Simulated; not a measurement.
## OH on the 1x1 (101) surface of anatase TiO2 (cut with top plane O), one in a 2x1 cell, started at the site 'bridge O-O (span 2.8 Å)'

Host crystal: anatase TiO2, with a band gap (PBE, scalar-relativistic without spin-orbit coupling).

Level of theory: PBE (plane waves to 420 eV, PAW).

Slab: 38 atoms, 9.4 Å thick at the start under the adsorbate (thin: gaps and levels are the slab's own); k 3x4x1, smearing 0.01 eV, dipole-corrected; 14 atoms held, the rest relaxed; no symmetry held; spin-polarised, ending with about 1.0 μB a cell; orders that need a larger cell were not tried, no spin-orbit, no U, no dispersion correction. At the end it is bonded to Ti. In PBE this state lies 0.06 eV over the lowest of the starts that converged ('top O #2').

```yaml
adsorption energy against H2O(g) − ½ H2(g): 227 kJ/mol
gap_of_the_slab_on_its_k_mesh: 0.80 eV
highest_filled_level_below_the_top_vacuum_level: 7.14 eV
change_of_the_step_from_the_bottom_to_the_top_vacuum_level_against_the_clean_slab: -0.33 eV
energy_released_by_relaxation: 1.11 eV
height of the binding atom over the mean of the host atoms within 0.3 Å of the top one: 1.247 Å
magnetic_moment_of_the_cell: 1.00 μB
nearest_host_atoms_of_the_binding_atom: Ti at 2.07 Å, O at 2.16 Å, O at 2.74 Å
largest_move_of_a_host_atom: 0.14 Å
note: in the relaxation the adsorbate left its starting site by 1.0 Å
cost: around 50 core-minutes (rough)
```

A negative adsorption energy means that the adsorbate is more stable on the surface than in its reference.
